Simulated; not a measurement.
**Point defects in Pd**

Consider a 12-atom supercell of Pd in the fcc (Cu type) structure (space group Fm-3m, No. 225; a = 3.943 Å) at its relaxed geometry.

One neutral defect a cell, atoms relaxed at fixed cell.

All numbers come from PBE, PAW, 420 eV (no spin-orbit coupling).

| case | largest displacement of a host atom from its site in the perfect cell | pressure |
|---|---|---|
| perfect supercell | – | 0.1 GPa |
| Fe on a Pd site | 0.04 Å | -1.8 GPa |
| Se on a Pd site (arrangement A) | 0.06 Å | 2.8 GPa |
| Se on a Pd site (arrangement B) | 0.06 Å | 2.8 GPa |
| Ni on a Pd site | 0.04 Å | -2.9 GPa |

Other magnetic orders, which the real material may have, were not ruled out. In so small a cell the defect repeats every few ångströms: this is an ordered compound, not a dilute defect. Spin-polarised in the final run: Fe on a Pd site and Ni on a Pd site; the other runs are not.
